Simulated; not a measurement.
Functionals compared on the (111) surface of monoclinic HfO2 in its 1x1 cell (cut with two O atoms outermost on each side, 0.23 Å apart in height in the ideal cut), in the program (plane waves, PAW). The structure was relaxed with PBE; the other rows are single points on it, each with its references at the same level. Cutoff 420 eV (500 eV for r2SCAN). Ionisation potential less electron affinity is the bulk band gap; PBE's edges come from a band calculation, the others move with the bulk's levels on the slab's mesh. HSE06 used the coarser mesh 3x3x1.

Set-up: 60 atoms, Hf20O40, 13.7 Å thick at the start; mesh 4x4x1; 0.025 eV smearing; dipole correction on; all atoms relaxed; symmetry of the start imposed; no spin, no spin-orbit, no U. These notes are the PBE run's.

A dash marks a value that is undefined for that row or was read on another mesh.

```json
[
 {"functional": "PBE", "surface energy (J/m²)": "1.19", "ionisation potential (eV)": "6.95", "electron affinity (eV)": "2.91", "gap of the slab on its k-mesh (eV)": "4.09", "highest filled level below the top vacuum level (eV)": "6.83", "rough cost of the single point": "–"},
 {"functional": "LDA", "surface energy (J/m²)": "1.65", "ionisation potential (eV)": "7.31", "electron affinity (eV)": "3.46", "gap of the slab on its k-mesh (eV)": "3.92", "highest filled level below the top vacuum level (eV)": "7.20", "rough cost of the single point": "very roughly 30 core-minutes"},
 {"functional": "PBEsol", "surface energy (J/m²)": "1.41", "ionisation potential (eV)": "7.00", "electron affinity (eV)": "3.07", "gap of the slab on its k-mesh (eV)": "4.00", "highest filled level below the top vacuum level (eV)": "6.89", "rough cost of the single point": "very roughly 30 core-minutes"},
 {"functional": "RPBE", "surface energy (J/m²)": "0.95", "ionisation potential (eV)": "6.80", "electron affinity (eV)": "2.68", "gap of the slab on its k-mesh (eV)": "4.17", "highest filled level below the top vacuum level (eV)": "6.68", "rough cost of the single point": "roughly 30 core-minutes"},
 {"functional": "r2SCAN", "surface energy (J/m²)": "1.49", "ionisation potential (eV)": "7.29", "electron affinity (eV)": "2.75", "gap of the slab on its k-mesh (eV)": "4.57", "highest filled level below the top vacuum level (eV)": "7.15", "rough cost of the single point": "roughly 50 core-minutes"},
 {"functional": "HSE06", "surface energy (J/m²)": "1.38", "ionisation potential (eV)": "–", "electron affinity (eV)": "–", "gap of the slab on its k-mesh (eV)": "–", "highest filled level below the top vacuum level (eV)": "–", "rough cost of the single point": "–"}
]
```

The program is an electronic-structure code.
